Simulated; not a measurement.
Faces of rock-salt TiN in 1x1 cells, as slabs relaxed from ideal cuts; for each face the lowest of the symmetric, stoichiometric cuts and spin starts that were computed. Real faces may reconstruct in larger cells. No spin-orbit coupling, no Hubbard U.

These are PBE (plane waves to 420 eV, PAW) values and carry that method's errors.

```json
[
 {"face": "(100)", "cell area (Å²)": "9.02", "outermost plane spacing of the ideal cut (Å)": "2.12", "γ unrelaxed (J/m²)": "1.56", "γ relaxed (J/m²)": "1.21", "work function, top face (eV)": "2.94"},
 {"face": "(110)", "cell area (Å²)": "12.75", "outermost plane spacing of the ideal cut (Å)": "1.50", "γ unrelaxed (J/m²)": "3.05", "γ relaxed (J/m²)": "2.66", "work function, top face (eV)": "?"},
 {"face": "(210)", "cell area (Å²)": "20.17", "outermost plane spacing of the ideal cut (Å)": "0.95", "γ unrelaxed (J/m²)": "2.53", "γ relaxed (J/m²)": "?", "work function, top face (eV)": "2.98"},
 {"face": "(211)", "cell area (Å²)": "22.09", "outermost plane spacing of the ideal cut (Å)": "0.87", "γ unrelaxed (J/m²)": "3.74", "γ relaxed (J/m²)": "?", "work function, top face (eV)": "3.92"},
 {"face": "(221)", "cell area (Å²)": "27.05", "outermost plane spacing of the ideal cut (Å)": "0.71", "γ unrelaxed (J/m²)": "3.92", "γ relaxed (J/m²)": "?", "work function, top face (eV)": "4.30"}
]
```

Q: Some entries are withheld; supply them.

A: 
- (110), work function, top face (eV): 3.18
- (210), γ relaxed (J/m²): 1.96
- (211), γ relaxed (J/m²): 2.74
- (221), γ relaxed (J/m²): 2.91
